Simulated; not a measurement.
**TlBr: response to strain**

The parent structure is TlBr in the CsCl type structure (space group Pm-3m, No. 221; a = 4.053 Å). Axes: x, y, z lie along the cube axes.

Strains are applied to the cell and any free atomic positions relax.

Computed with PBE (PAW; 420 eV plane waves; no spin-orbit coupling).

| uniaxial strain ε_zz (%) | band gap (eV) |
|---|---|
| -3 | 1.78 |
| -2.5 | 1.81 |
| -2 | ? |
| -1.5 | 1.89 |
| -1 | 1.92 |
| -0.5 | 1.96 |
| 0 | 1.99 |

Question: Fit E_g = E₀ + Dε (ε in %) to the rows shown and predict the withheld row.

Answer: Least squares on the printed values gives E₀ = 1.99 eV, D = 71.4 meV per % of strain (largest residual 0.00 eV); this predicts 1.85 eV, and the run gives 1.85 eV, in agreement.

With Tl present, leaving out spin-orbit coupling can change the band edges. Semilocal Kohn–Sham gaps tend to fall short of experiment. No phonon test of stability was made.
